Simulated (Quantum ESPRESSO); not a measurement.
**Worked example: self-consistent single point of Sr₅In₃ (I4/mcm, 16 atoms in the cell) in Quantum ESPRESSO**

Computed with PBEsol, GBRV 1.5 ultrasoft (PBESOL) pseudopotentials (plane waves; Quantum ESPRESSO).

This input was run:

```fortran
&control
 calculation = 'scf'
 prefix = 'run'
 outdir = './tmp/'
 pseudo_dir = './'
 tprnfor = .true.
 tstress = .true.
/
&system
 ibrav = 7
 celldm(1) = 16.4130008267
 celldm(3) = 1.883971996178
 nat = 16
 ntyp = 2
 ecutwfc = 40
 ecutrho = 200
 occupations = 'smearing'
 smearing = 'marzari-vanderbilt'
 degauss = 0.0147
/
&electrons
 conv_thr = 1e-10
 mixing_beta = 0.7
/
ATOMIC_SPECIES
Sr    87.6200  sr_pbesol_v1.uspp.F.UPF
In   114.8180  in_pbesol_v1.4.uspp.F.UPF
ATOMIC_POSITIONS crystal
Sr   -0.8531000000    0.5317500000    0.0317500000
Sr   -0.1469000000    0.4682500000    0.9682500000
Sr   -0.5000000000    0.6786500000    0.5317500000
Sr   -0.5000000000    0.3213500000    0.4682500000
Sr   -0.1469000000    0.1786500000    0.6786500000
Sr   -0.8531000000    0.8213500000    0.3213500000
Sr   -0.5000000000    0.0317500000    0.1786500000
Sr   -0.5000000000    0.9682500000    0.8213500000
Sr    0.0000000000    0.0000000000    0.0000000000
Sr    0.0000000000    0.5000000000    0.5000000000
In   -0.5000000000    0.6134700000    0.8865300000
In   -0.5000000000    0.3865300000    0.1134700000
In   -0.7269400000    0.1134700000    0.6134700000
In   -0.2730600000    0.8865300000    0.3865300000
In    0.0000000000    0.2500000000    0.2500000000
In    0.0000000000    0.7500000000    0.7500000000
K_POINTS automatic
3 3 3  0 0 0
```

Output (repeated stretches shortened):

```
     G-vector sticks info
     --------------------
     sticks:   dense  smooth     PW     G-vecs:    dense   smooth      PW
     Sum        4559    3643    997               198893   142291   20065

     bravais-lattice index     =            7
     lattice parameter (alat)  =      16.4130  a.u.
     unit-cell volume          =    4164.9369 (a.u.)^3
     number of atoms/cell      =           16
     number of atomic types    =            2
     number of electrons       =       178.00
     number of Kohn-Sham states=          107
     kinetic-energy cutoff     =      40.0000  Ry
     charge density cutoff     =     200.0000  Ry
     scf convergence threshold =      1.0E-10
     mixing beta               =       0.7000
     number of iterations used =            8  plain     mixing
     Exchange-correlation= SLA  PW   PSX  PSC
                           (   1   4  10   8   0   0   0)

     crystal axes: (cart. coord. in units of alat)
               a(1) = (   0.500000  -0.500000   0.941986 )
               a(2) = (   0.500000   0.500000   0.941986 )
               a(3) = (  -0.500000  -0.500000   0.941986 )

     reciprocal axes: (cart. coord. in units 2 pi/alat)
               b(1) = (  1.000000 -1.000000  0.000000 )
               b(2) = (  0.000000  1.000000  0.530793 )
               b(3) = ( -1.000000  0.000000  0.530793 )

     ./sr_pbesol_v1.uspp.F.UPF
     Pseudo is Ultrasoft + core correction, Zval = 10.0
     Using radial grid of  883 points,  6 beta functions with:
     Q(r) pseudized with  6 coefficients,  rinner =    1.400   1.400   1.400
                                                       1.400   1.400

     ./in_pbesol_v1.4.uspp.F.UPF
     Pseudo is Ultrasoft + core correction, Zval = 13.0
     Using radial grid of  889 points,  6 beta functions with:
     Q(r) pseudized with  6 coefficients,  rinner =    1.400   1.400   1.400
   [... lines left out ...]
        13        In     tau(  13) = (  -0.6134700   0.1134700   0.0000000  )
        14        In     tau(  14) = (   0.1134700   0.3865300   0.9419860  )
        15        In     tau(  15) = (   0.0000000   0.0000000   0.4709930  )
        16        In     tau(  16) = (   0.0000000   0.0000000   1.4129790  )

     number of k points=     6  Marzari-Vanderbilt smearing, width (Ry)=  0.0147
                       cart. coord. in units 2pi/alat
        k(    1) = (   0.0000000   0.0000000   0.0000000), wk =   0.0740741
        k(    2) = (  -0.3333333   0.0000000   0.1769312), wk =   0.5925926
        k(    3) = (  -0.3333333   0.3333333   0.3538623), wk =   0.5925926
        k(    4) = (   0.3333333   0.3333333  -0.0000000), wk =   0.2962963
        k(    5) = (   0.0000000   0.0000000   0.3538623), wk =   0.1481481
        k(    6) = (   0.6666667   0.0000000  -0.0000000), wk =   0.2962963

     Dense  grid:   198893 G-vectors     FFT dimensions: (  90,  90,  90)

     Smooth grid:   142291 G-vectors     FFT dimensions: (  80,  80,  80)

     Initial potential from superposition of free atoms

     starting charge     168.6923, renormalised to     178.0000

     negative rho (up, down):  6.872E-01 0.000E+00
     Self-consistent Calculation

     iteration #  1     ecut=    40.00 Ry     beta= 0.70
     Davidson diagonalization with overlap
     ethr =  1.00E-02,  avg # of iterations =  2.5

     negative rho (up, down):  6.450E-01 0.000E+00

     total energy              =   -1496.84775844 Ry
     estimated scf accuracy    <       8.33646411 Ry

     iteration #  2     ecut=    40.00 Ry     beta= 0.70
     Davidson diagonalization with overlap
     ethr =  4.68E-03,  avg # of iterations =  4.3

     negative rho (up, down):  6.528E-01 0.000E+00

     total energy              =   -1495.34011988 Ry
     estimated scf accuracy    <      22.31497787 Ry

     iteration #  3     ecut=    40.00 Ry     beta= 0.70
     Davidson diagonalization with overlap
     ethr =  4.68E-03,  avg # of iterations =  3.7

     negative rho (up, down):  6.657E-01 0.000E+00

     total energy              =   -1499.48428287 Ry
     estimated scf accuracy    <       5.01106244 Ry

   [... 9 blocks of this kind left out ...]

     iteration # 13     ecut=    40.00 Ry     beta= 0.70
     Davidson diagonalization with overlap
     ethr =  2.91E-12,  avg # of iterations =  3.7

     negative rho (up, down):  6.760E-01 0.000E+00

     total energy              =   -1500.11397744 Ry
     estimated scf accuracy    <          2.1E-10 Ry

     iteration # 14     ecut=    40.00 Ry     beta= 0.70
     Davidson diagonalization with overlap
     ethr =  1.18E-13,  avg # of iterations =  4.5

     negative rho (up, down):  6.760E-01 0.000E+00
     End of self-consistent calculation

          k = 0.0000 0.0000 0.0000 ( 17875 PWs)   bands (ev):

   -28.9393 -28.9283 -28.9283 -28.9278 -28.9233 -28.9206 -28.9205 -28.9205
   -28.9118 -28.9064 -11.0909 -11.0698 -11.0698 -11.0635 -11.0523 -11.0339
   -11.0335 -11.0273 -11.0273 -11.0213 -11.0213 -10.9904 -10.9711 -10.9591
   -10.9591 -10.9560 -10.9253 -10.9163 -10.9163 -10.9129 -10.9106 -10.9093
   -10.9093 -10.9011 -10.8724 -10.8697 -10.8618 -10.8618 -10.8565 -10.8565
    -7.2906  -7.2865  -7.0965  -7.0950  -7.0950  -7.0935  -7.0078  -7.0078
    -7.0063  -7.0004  -6.9765  -6.9747  -6.9613  -6.9613  -6.8781  -6.8774
    -6.8725  -6.8725  -6.8695  -6.8695  -6.8661  -6.8646  -6.8625  -6.8620
    -6.8468  -6.8453  -6.8371  -6.8371  -6.7081  -6.7081   0.4425   1.0434
     2.0266   2.2960   2.9596   2.9596   4.7261   5.2502   5.3037   5.3037
     5.5234   5.8374   5.8787   5.8787   5.9547   6.5665   6.7207   6.7207
     6.9788   7.0384   7.1722   7.2078   7.2886   7.2886   8.0775   8.0775
     8.2774   8.3806   8.3986   8.3986   8.6153   8.6713   8.8001   9.2540
     9.2774   9.3241   9.3241

          k =-0.3333 0.0000 0.1769 ( 17810 PWs)   bands (ev):

   -28.9364 -28.9305 -28.9282 -28.9280 -28.9237 -28.9233 -28.9204 -28.9204
   -28.9091 -28.9068 -11.0804 -11.0777 -11.0684 -11.0649 -11.0576 -11.0460
   -11.0418 -11.0289 -11.0157 -11.0035 -11.0018 -10.9731 -10.9721 -10.9670
   -10.9595 -10.9491 -10.9489 -10.9336 -10.9236 -10.9185 -10.9043 -10.9021
   -10.9014 -10.8976 -10.8750 -10.8717 -10.8650 -10.8613 -10.8592 -10.8577
    -7.2892  -7.2872  -7.0979  -7.0978  -7.0958  -7.0944  -7.0073  -7.0073
    -7.0025  -6.9996  -6.9761  -6.9752  -6.9637  -6.9634  -6.8780  -6.8775
    -6.8719  -6.8717  -6.8705  -6.8701  -6.8653  -6.8646  -6.8623  -6.8622
    -6.8434  -6.8426  -6.8370  -6.8370  -6.7083  -6.7083   0.6357   0.9525
     2.0243   2.1667   2.8506   2.8965   4.8648   4.9332   5.0572   5.1096
     5.7663   5.9060   5.9926   6.4179   6.4417   6.6216   6.6825   6.7513
     6.7680   7.0995   7.1467   7.2254   7.2845   7.4659   7.9961   8.0700
     8.2857   8.3372   8.4047   8.4411   8.4693   8.5755   8.6580   8.6737
   [... lines left out ...]
     the Fermi energy is     6.8924 ev
!    total energy              =   -1500.11397744 Ry
   [... lines left out ...]
     atom    5 type  1   force =     0.00023861   -0.00023861   -0.00071040
     atom    6 type  1   force =    -0.00023861    0.00023861    0.00071040
     atom    7 type  1   force =     0.00023861    0.00023861   -0.00071040
     atom    8 type  1   force =    -0.00023861   -0.00023861    0.00071040
     atom    9 type  1   force =    -0.00000000    0.00000000    0.00000000
     atom   10 type  1   force =    -0.00000000    0.00000000    0.00000000
     atom   11 type  2   force =     0.00559279    0.00559279   -0.00000000
     atom   12 type  2   force =    -0.00559279   -0.00559279   -0.00000000
     atom   13 type  2   force =    -0.00559279    0.00559279    0.00000000
     atom   14 type  2   force =     0.00559279   -0.00559279    0.00000000
     atom   15 type  2   force =    -0.00000000    0.00000000    0.00000000
     atom   16 type  2   force =     0.00000000    0.00000000   -0.00000000

     Total force =     0.015974     Total SCF correction =     0.000018

     negative rho (up, down):  6.760E-01 0.000E+00
          total   stress  (Ry/bohr**3)                   (kbar)     P=       -6.21
  -0.00004018  -0.00000000   0.00000000           -5.91       -0.00        0.00
  -0.00000000  -0.00004018  -0.00000000           -0.00       -5.91       -0.00
   0.00000000  -0.00000000  -0.00004626            0.00       -0.00       -6.80

   JOB DONE.
```

The run converged in 14 iterations.

The starting cell comes from a database of computed structures (which also holds hypothetical and non-ambient phases and stackings), without a prior relaxation at this level. Its lattice was rescaled by a random factor within 2.5 % of one.

Cost on one core of a shared machine: roughly 10 min.
